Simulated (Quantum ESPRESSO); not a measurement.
# Converging shifted k-point meshes: SiO2 (Cmm2, 6 atoms in the cell)

```
CELL_PARAMETERS angstrom
      4.19254     0.00000     0.00000
      0.00000     4.19254     0.00000
      0.00000     0.00000     2.67801
ATOMIC_POSITIONS crystal
  Si 0.00000 0.00000 0.01867
  Si 0.50000 0.50000 0.50000
  O  0.30600 0.30600 0.00000
  O  0.80600 0.19400 0.50000
  O  0.19400 0.80600 0.50000
  O  0.69400 0.69400 0.00000
```

Level of theory: PBE, GBRV 1.5 ultrasoft (PBE) pseudopotentials (plane waves; Quantum ESPRESSO).

Base settings: ecutwfc = 40 Ry; ecutrho = 200 Ry; occupations = smearing; smearing = fd; degauss = 0.00147 Ry; potentials = {Si: si_pbe_v1.uspp.F.UPF, O: o_pbe_v1.2.uspp.F.UPF}; K_POINTS = automatic 4 4 7 0 0 0; conv_thr = 1e-09 Ry.

Only quantities that move along the ladder and can be compared are tabulated.

The count of work is k-points × plane waves × bands × iterations; it is no time. Core times come from one kind of shared machine, to one figure; runs under 30 s give none.

The starting cell has typed, rounded lattice constants, without a prior relaxation at this level. Its lattice was rescaled by up to half a per cent. One atom was moved a little off its site on purpose. In the base run, with a pressure of about 8 GPa the cell is away from its equilibrium volume at this level. In the base run, forces exceed 1 eV/Å.

```tsv
K_POINTS	free energy less the last step's (meV/atom)	pressure (GPa)	largest difference of a force vector from the last step's (eV/Å)	count of work / last	core time / last (rough)
automatic 2 2 2 1 1 1	-114.99	6.61	0.084	0.0018	–
automatic 2 2 3 1 1 1	-17.11	7.66	0.015	0.0037	–
automatic 3 3 4 1 1 1	-2.42	7.85	0.001	0.0074	–
automatic 3 3 5 1 1 1	-0.50	7.86	0.000	0.011	–
automatic 4 4 5 1 1 1	-0.38	7.86	0.000	0.017	–
automatic 4 4 6 1 1 1	-0.07	7.86	0.000	0.017	–
automatic 5 5 7 1 1 1	-0.01	7.86	0.000	0.034	–
automatic 5 5 8 1 1 1	0.00	7.85	0.000	0.034	–
automatic 6 6 9 1 1 1	0.00	7.86	0.000	0.056	–
automatic 6 6 10 1 1 1	0.00	7.86	0.000	0.056	–
automatic 7 7 11 1 1 1	0.00	7.85	0.000	0.090	–
automatic 8 8 12 1 1 1	0.00	7.85	0.000	0.11	0.1
automatic 8 8 13 1 1 1	0.00	7.85	0.000	0.13	0.1
automatic 9 9 14 1 1 1	0.00	7.86	0.000	0.17	0.2
automatic 10 10 16 1 1 1	0.00	7.85	0.000	0.22	0.2
automatic 11 11 18 1 1 1	0.00	7.85	0.000	0.31	0.3
automatic 13 13 19 1 1 1	0.00	7.85	0.000	0.46	0.5
automatic 14 14 22 1 1 1	0.00	7.85	0.000	0.58	0.6
automatic 15 15 24 1 1 1	0.00	7.85	0.000	0.72	0.7
automatic 17 17 26 1 1 1	0.00	7.85	0.000	1.0	1
```

Coarsest K_POINTS that holds the forces within 0.01 eV/Å of the last step, with all finer ones: automatic 3 3 4 1 1 1, at 0.0074 of the last step's count of work; the step before is off by 0.015 eV/Å.

Coarsest K_POINTS that holds the free energy within 2 meV/atom of the last step, with all finer ones: automatic 3 3 5 1 1 1, at 0.011 of the last step's count of work; the step before is off by 2.4 meV/atom.

Coarsest K_POINTS that holds the pressure within 0.5 GPa of the last step, with all finer ones: automatic 2 2 3 1 1 1, at 0.0037 of the last step's count of work; the step before is off by 1.2 GPa.
